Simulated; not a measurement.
Starting structure for SiH4 on the (111) surface of germanium (2x2 Ge adatom at T4; a constructed slab, bottom: 4 H on 4 bottom sites), one in a cell of 57 Å², started at the site 'over Ge at depth 1.5 Å'.

```yaml
crystal:
  lattice:
    - [8.14587, 0.00000, 0.00000]
    - [-4.07294, 7.05453, 0.00000]
    - [0.00000, 0.00000, 33.50000]
  atoms:
    - { symbol: Ge, position: [0.00000, 0.00000, 0.33721] }
    - { symbol: Ge, position: [0.50000, 0.00000, 0.33721] }
    - { symbol: Ge, position: [0.00000, 0.50000, 0.33721] }
    - { symbol: Ge, position: [0.50000, 0.50000, 0.33721] }
    - { symbol: Ge, position: [0.16667, 0.33333, 0.36203] }
    - { symbol: Ge, position: [0.66667, 0.33333, 0.36203] }
    - { symbol: Ge, position: [0.16667, 0.83333, 0.36203] }
    - { symbol: Ge, position: [0.66667, 0.83333, 0.36203] }
    - { symbol: Ge, position: [0.16726, 0.33274, 0.43637] }
    - { symbol: Ge, position: [0.66549, 0.33274, 0.43637] }
    - { symbol: Ge, position: [0.16726, 0.83451, 0.43637] }
    - { symbol: Ge, position: [0.66667, 0.83333, 0.43505] }
    - { symbol: Ge, position: [0.33333, 0.16667, 0.46255] }
    - { symbol: Ge, position: [0.83183, 0.16366, 0.46045] }
    - { symbol: Ge, position: [0.33634, 0.66817, 0.46045] }
    - { symbol: Ge, position: [0.83183, 0.66817, 0.46045] }
    - { symbol: Ge, position: [0.33333, 0.16667, 0.53774] }
    - { symbol: Ge, position: [0.82714, 0.15427, 0.53493] }
    - { symbol: Ge, position: [0.34573, 0.67286, 0.53493] }
    - { symbol: Ge, position: [0.82714, 0.67286, 0.53493] }
    - { symbol: Ge, position: [0.00149, 0.00075, 0.56398] }
    - { symbol: Ge, position: [0.49925, 0.00075, 0.56398] }
    - { symbol: Ge, position: [0.00000, 0.50000, 0.54781] }
    - { symbol: Ge, position: [0.49925, 0.49851, 0.56398] }
    - { symbol: Ge, position: [0.97630, 0.98815, 0.63988] }
    - { symbol: Ge, position: [0.51185, 0.98815, 0.63988] }
    - { symbol: Ge, position: [0.00000, 0.50000, 0.62053] }
    - { symbol: Ge, position: [0.51185, 0.52370, 0.63988] }
    - { symbol: Ge, position: [0.15863, 0.34137, 0.65603] }
    - { symbol: Ge, position: [0.68275, 0.34137, 0.65603] }
    - { symbol: Ge, position: [0.15863, 0.81725, 0.65603] }
    - { symbol: Ge, position: [0.66667, 0.83333, 0.67800] }
    - { symbol: H, position: [0.00082, 0.00041, 0.29069] }
    - { symbol: H, position: [0.49959, 0.00041, 0.29069] }
    - { symbol: H, position: [0.00000, 0.50000, 0.29070] }
    - { symbol: H, position: [0.49959, 0.49918, 0.29069] }
    - { symbol: Ge, position: [0.00000, 0.50000, 0.69946] }
    - { symbol: Si, position: [0.15863, 0.34137, 0.78245] }
    - { symbol: H, position: [0.33049, 0.34137, 0.76752] }
    - { symbol: H, position: [0.15863, 0.51324, 0.76752] }
    - { symbol: H, position: [0.98676, 0.16951, 0.76752] }
    - { symbol: H, position: [0.15863, 0.34137, 0.82692] }
```

Level of theory: PBE with D3(BJ) dispersion (plane waves to 420 eV, PAW).

Slab: 42 atoms, 13.7 Å thick at the start with caps and adatoms under the adsorbate (thin: gaps and levels are the slab's own); k 3x3x1, smearing 0.01 eV, dipole-corrected; 20 atoms held, the rest relaxed; no symmetry held; no spin (no spin-polarised run to compare, though such a face may carry moments), no spin-orbit, no U. Held atoms (counted from 1): 1, 2, 3, 4, 5, 6, 7, 8, 9, 10, 11, 12, 13, 14, 15, 16, 33, 34, 35, 36.

**Question.** Which atoms move most when this structure relaxes, how far, and what energy is gained?

**Answer.** the energy falls by 0.18 eV. At the end no host atom lies within bonding distance. In D3-corrected PBE it is, or lies within 0.03 eV of, the lowest of the starts that converged. Moves over a fifth of the largest (Å, atoms counted from 1):

```csv
atom,Δx,Δy,Δz
H42,2.25,-2.34,-1.71
Si38,1.45,-1.48,-1.14
H39,0.90,-1.11,-1.82
H40,1.74,-1.44,0.07
H41,0.94,-1.01,-1.10
```

Path of the relaxation:

```csv
step,E − E_final (eV),largest force component (eV/Å)
1,0.177,0.239
5,0.122,0.076
8,0.095,0.146
12,0.060,0.074
15,0.037,0.056
19,0.013,0.035
22,0.003,0.090
27,0.000,0.019
```
